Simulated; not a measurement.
Worked example: self-consistent single point of a (001) slab of Y (cut from a parent of space group no. 194; 4 atoms in the cell) in the unnamed code.

Level of theory: PBE (plane waves, PAW; the unnamed code).

The change in words: vacuum of 7 angstrom (first run: 14 Å). Reference geometry:
```yaml
crystal:
  lattice:
    - [3.63905, 0.00000, 0.00000]
    - [-1.81953, 3.15151, 0.00000]
    - [0.00000, 0.00000, 22.56921]
  atoms:
    - { symbol: Y, position: [0.66667, 0.33333, 0.43672] }
    - { symbol: Y, position: [0.33333, 0.66667, 0.31016] }
    - { symbol: Y, position: [0.66667, 0.33333, 0.68984] }
    - { symbol: Y, position: [0.33333, 0.66667, 0.56328] }
```

Reference input (self-consistent single point, DFT, PBE, plane waves, default PAW files): basis.ecutwfc = 420 eV; kpoints.mp_grid.grid = 10 10 1; hamiltonian.xc = pbe; hamiltonian.pseudopotentials = {kind: paw} (the program's default PAW files); scf.occupations.method = gaussian; scf.occupations.width = 0.1 eV. This run's input differs from it in these lines:

Unnamed-code input:
```diff
@@ -4,8 +4,8 @@
     - [-1.81952500, 3.15151000, 0.00000000]
-    - [0.00000000, 0.00000000, 22.56921100]
+    - [0.00000000, 0.00000000, 15.56921300]
   atoms:
-    - { symbol: Y, position: [0.66666700, 0.33333300, 0.43671900] }
-    - { symbol: Y, position: [0.33333300, 0.66666700, 0.31015700] }
-    - { symbol: Y, position: [0.66666700, 0.33333300, 0.68984300] }
-    - { symbol: Y, position: [0.33333300, 0.66666700, 0.56328100] }
+    - { symbol: Y, position: [0.66666700, 0.33333300, 0.40826800] }
+    - { symbol: Y, position: [0.33333300, 0.66666700, 0.22480300] }
+    - { symbol: Y, position: [0.66666700, 0.33333300, 0.77519700] }
+    - { symbol: Y, position: [0.33333300, 0.66666700, 0.59173200] }
 basis:
```

The program printed (abridged):

```
SCF iter   1: F=—  HF=-15393.266862 eV  |F-HF|=—  |Δ(HF+E_count)|=         —  Δρ=3.88e-3  dr2=6.46e-1  ethr=1.77e-3  ⟨swp⟩=5.5  Hψ=1533  notcnv=0
all-band conjugate gradients solve this SCF's bands
preconditioner: auto → LDOS
SCF iter   2: F=—  HF=-15393.252645 eV  |F-HF|=—  |Δ(HF+E_count)|=   1.42e-2  Δρ=1.65e-3  dr2=1.30e-2  ethr=1.47e-3  ⟨swp⟩=1.4  Hψ=496  notcnv=0
   [... lines left out ...]
SCF iter   7: F=—  HF=-15393.254275 eV  |F-HF|=—  |Δ(HF+E_count)|=   4.65e-7  Δρ=2.66e-5  dr2=3.09e-6  ethr=5.94e-8  ⟨swp⟩=2.1  Hψ=551  notcnv=0
SCF iter   8: F=—  HF=-15393.254276 eV  |F-HF|=—  |Δ(HF+E_count)|=   1.18e-6  Δρ=9.05e-6  dr2=2.00e-7  ethr=7.01e-9  ⟨swp⟩=2.2  Hψ=459  notcnv=0
SCF iter   9: F=—  HF=-15393.254276 eV  |F-HF|=—  |Δ(HF+E_count)|=   2.75e-8  Δρ=3.49e-6  dr2=1.72e-7  ethr=2.27e-10  ⟨swp⟩=5.6  Hψ=1429  notcnv=0
SCF iter  10: F=-15393.254276 eV  HF=-15393.254276 eV  |F-HF|=2.72e-9  |Δ(HF+E_count)|=   1.01e-9  Δρ=1.16e-6  dr2=6.85e-9  ethr=2.27e-10  ⟨swp⟩=3.0  Hψ=1180  notcnv=0
SCF 1 converged in 10 iterations: F = -15393.254276 eV  dr2 = 6.85e-9
Free energy (F): -15393.254276 eV
Internal energy: -15393.192574 eV  (E = F + TS)
E sigma→0 (E₀):  -15393.223425 eV
Entropy (-TS):   -0.061702 eV (-15.426 meV/atom)
Fermi energy:    6.161087 eV
--- Forces (eV/Å), atoms counted from 1 ---
  atom   1  Y     -0.00000000     0.00000000    -0.20268732
  atom   2  Y      0.00000000    -0.00000000     0.08370129
  atom   3  Y     -0.00000000     0.00000000    -0.08370129
  atom   4  Y      0.00000000    -0.00000000     0.20268732
--- Stress (GPa, compression-positive) ---
       -1.084314      -0.000000      -0.000000
       -0.000000      -1.084314       0.000000
       -0.000000       0.000000      -0.721601
  P = ⅓ Tr σ = -0.9634 GPa (-9.634 kbar)
  The stress holds the Pulay correction. Without it, at fixed plane waves, as pw.x and ABINIT print it: P = -0.9661 GPa
```

The run converged in 10 iterations. Against the reference run the free energy drops by 2.7 meV/atom and the largest force goes from 0.184 to 0.203 eV/Å.

The starting cell has typed, rounded lattice constants, without a prior relaxation at this level. The slab is cut from that crystal, and its faces are unrelaxed. Its lattice was rescaled by up to half a per cent.
